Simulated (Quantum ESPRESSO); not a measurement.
Quantum ESPRESSO run on a sheet of TiTe₂ (3 atoms in the cell): self-consistent single point.

Method of the run: PBE-D3(0), PseudoDojo standard norm-conserving (PBE) pseudopotentials (plane waves; Quantum ESPRESSO).

```xyz
3
Lattice="3.9889 0.0000 0.0000 -1.9945 3.4545 0.0000 0.0000 0.0000 17.1706" Properties=species:S:1:pos:R:3 pbc="T T T"
Ti     0.0000     0.0000     8.5853
Te     0.0000     2.3030    10.1706
Te     1.9945     1.1515     7.0000
```

Reference input (self-consistent single point, DFT, PBE, plane waves, PseudoDojo standard norm-conserving (PBE) pseudopotentials): ecutwfc = 85 Ry; occupations = smearing; smearing = gauss; degauss = 0.0036749 Ry; potentials = {Ti: Ti.upf, Te: Te.upf}; K_POINTS = automatic 7 7 1 0 0 0; conv_thr = 1e-09 Ry; mixing_beta = 0.5. This run's input differs from it in these lines:

```diff
@@ -17,2 +17,5 @@
   degauss = 0.0036749
+  vdw_corr = 'grimme-d3'
+  dftd3_version = 3
+  dftd3_threebody = .false.
 /
```

Log, with long lists cut:

```
     Self-consistent Calculation

     iteration #  1     ecut=    85.00 Ry     beta= 0.50

---- Real-time Memory Report at c_bands before calling an iterative solver
           215 MiB given to the printing process from OS
           184 MiB allocation reported by mallinfo(arena+hblkhd)
------------------

     Threshold (ethr) on eigenvalues was too large:
     Diagonalizing with lowered threshold

---- Real-time Memory Report at c_bands before calling an iterative solver
           251 MiB given to the printing process from OS
           205 MiB allocation reported by mallinfo(arena+hblkhd)
------------------

   [... lines left out ...]

---- Real-time Memory Report at c_bands before calling an iterative solver
           313 MiB given to the printing process from OS
           289 MiB allocation reported by mallinfo(arena+hblkhd)
------------------

     total energy              =    -538.02864930 Ry
     estimated scf accuracy    <          2.3E-09 Ry

     iteration # 14     ecut=    85.00 Ry     beta= 0.50

---- Real-time Memory Report at c_bands before calling an iterative solver
           313 MiB given to the printing process from OS
           289 MiB allocation reported by mallinfo(arena+hblkhd)
------------------
     End of self-consistent calculation

     the Fermi energy is     0.2610 ev

!    total energy              =    -538.02864930 Ry
     estimated scf accuracy    <          3.4E-10 Ry
     smearing contrib. (-TS)   =      -0.00023575 Ry
     internal energy E=F+TS    =    -538.02841355 Ry

     DFT-D3 Dispersion         =      -0.03550710 Ry

     convergence has been achieved in  14 iterations

     Forces acting on atoms (cartesian axes, Ry/au):

     atom    1 type  1   force =     0.00000000    0.00000000    0.00000000
     atom    2 type  2   force =    -0.00000000    0.00000000    0.01589212
     atom    3 type  2   force =     0.00000000   -0.00000000   -0.01589212

     Total force =     0.022475     Total SCF correction =     0.000103

     DFT-D3 dispersion Force =     0.001002

          total   stress  (Ry/bohr**3)                   (kbar)     P=       -5.46
  -0.00008502  -0.00000000   0.00000000          -12.51       -0.00        0.00
  -0.00000000  -0.00008502   0.00000000           -0.00      -12.51        0.00
   0.00000000   0.00000000   0.00005859            0.00        0.00        8.62

   JOB DONE.
```

The run converged in 14 iterations. Against the reference run the largest force goes from 0.390 to 0.409 eV/Å.

The starting cell was generated: these elements placed on a structure prototype, without a prior relaxation; it need not be a known phase or ordering of this composition. Its lattice was rescaled in the plane by a random factor within 2.5 % of one. Spin polarisation is off, so a magnetic state, if there is one, cannot be reached.

Cost on one core of a shared machine: roughly 80 s.
